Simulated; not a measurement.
**Element substitutions in MgO**

Start from MgO in the rock salt structure (space group Fm-3m, No. 225; a = 4.214 Å).

Each row replaces one element on all its sites; cell and atoms are relaxed.

Method: PBEsol/PAW, no spin-orbit coupling.

```json
[
 {"variant": "base", "volume per atom": "9.35 Å³", "band gap": "4.62 eV", "smallest direct gap": "4.62 eV"},
 {"variant": "Mg → Sr", "volume per atom": "16.80 Å³", "band gap": "3.20 eV", "smallest direct gap": "3.26 eV"},
 {"variant": "O → Se", "volume per atom": "20.23 Å³", "band gap": "1.78 eV", "smallest direct gap": "2.50 eV"},
 {"variant": "Mg → Ca", "volume per atom": "13.54 Å³", "band gap": "3.54 eV", "smallest direct gap": "3.92 eV"}
]
```

Whether these cells are dynamically stable was not tested.
